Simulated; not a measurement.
## (Ba,Sr)HfS3: BaHf$_{4}$Sr$_{3}$S$_{12}$

A 20-atom cell of (Ba,Sr)HfS3 started in the GdFeO3-type perovskite structure, site fractions Ba 0.250, Sr 0.750, short-range order -0.33 in the first shell of the mixed sites (0 is random, a negative value favours unlike neighbours), space group Pm at the end.

Levels used, each named beside its values: PBE (plane waves to 420 eV, PAW); PBE with spin-orbit coupling (plane waves to 420 eV, PAW); HSE06 (plane waves to 420 eV, PAW). Geometries and values that name no level are of the first. Values not marked SOC have no spin–orbit coupling; PBE gaps are too small against experiment. Its k-point mesh 3×3×2, Fermi–Dirac width 0.01 eV. HSE06 ran on meshes of its own (2×2×2); its edges and gaps are taken over the mesh and over extra points off it, mostly where PBE has its edges.

```
Quantity                                                                                                                                                                                                                       Value
--------------------------------------------------  --------------------------------------------------------------------------------------------------------------------------------------------------------------------------------
volume per atom                                                                                                                                                                                                             23.91 Å³
S–Sr bonds                                                                                                                                                                              3.153 Å on average, from 2.986 to 3.438 (24)
Hf–S bonds                                                                                                                                                                              2.548 Å on average, from 2.523 to 2.583 (24)
Hf–Sr bonds                                                                                                                                                                             4.127 Å on average, from 3.869 to 4.375 (18)
Ba–S bonds                                                                                                                                                                               3.304 Å on average, from 3.097 to 3.828 (9)
check of the structure type                         not passed: over a tenth of the atoms count other neighbours than the ideal type within 1.2 times their shortest bond (scaled by covalent radii), so no mixing enthalpy is given
PBE gap over the mesh and listed points off it                                                                                                                                                                               1.47 eV
HSE06 gap (2×2×2 mesh)                                                                                                                                                                                                       2.29 eV
PBE+SOC gap over the mesh and listed points off it                                                                                                                                                                           1.36 eV
```

```xyz
20
Lattice="0.0060 0.0000 6.8321 7.1183 0.0000 0.0063 0.0000 9.8342 0.0000" Properties=species:S:1:pos:R:3 pbc="T T T"
Sr     0.5534     2.4586     0.1366
Ba     6.6818     7.3757     6.7209
Sr     3.0449     7.3757     3.5764
Sr     4.0695     2.4586     3.2767
Hf    -0.0205     0.0237     3.4125
Hf     3.5485     0.0129     0.0010
Hf     3.5485     4.9042     0.0010
Hf    -0.0205     4.8935     3.4125
S      6.9590     2.4586     4.0772
S      0.1219     7.3757     2.9280
S      3.6019     7.3757     0.6327
S      3.4813     2.4586     6.2177
S      1.4793     9.4651     5.4340
S      5.7067     0.4762     1.3425
S      2.1217     0.4819     2.0517
S      4.9667     9.3890     4.7478
S      4.9667     5.3624     4.7478
S      2.1217     4.4353     2.0517
S      5.7067     4.4409     1.3425
S      1.4793     5.2863     5.4340
```
